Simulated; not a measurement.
TaC (rock salt), {110} plane, cut in the gap of 1.58 Å between CTa and CTa layers, slip along 1/2<110>. One fault in a tilted periodic cell of 10 layers (15.825 Å high, held); atoms relax along the normal alone, which with the held height raises the peaks somewhat. Slip vector 3.165 Å long. k-points: Γ-centred 9×13×3 mesh; occupations: Fermi-Dirac, 0.10 eV; spin polarisation not allowed. No spin-orbit coupling.

**Question.** Give the shape of the fault-energy line (peak, inner minima, steepest slope) at the level PBE.

**Answer.** 
* **highest fault energy on the line**: 1910 mJ/m² at 0.50 of the slip
* **inner minima (faults that can rest on this line)**: none on the points computed
* **steepest rise (ideal shear stress of rigid slip, from neighbouring points)**: 25 GPa
* **pressure of the held cell at the peak**: 9.53 GPa
(fraction of slip, γ (mJ/m²)): (0.000, 0); (0.083, 404); (0.167, 1073); (0.250, 1531); (0.333, 1775); (0.417, 1881); (0.500, 1911); (0.583, 1882); (0.667, 1775); (0.750, 1531); (0.833, 1072); (0.917, 400)
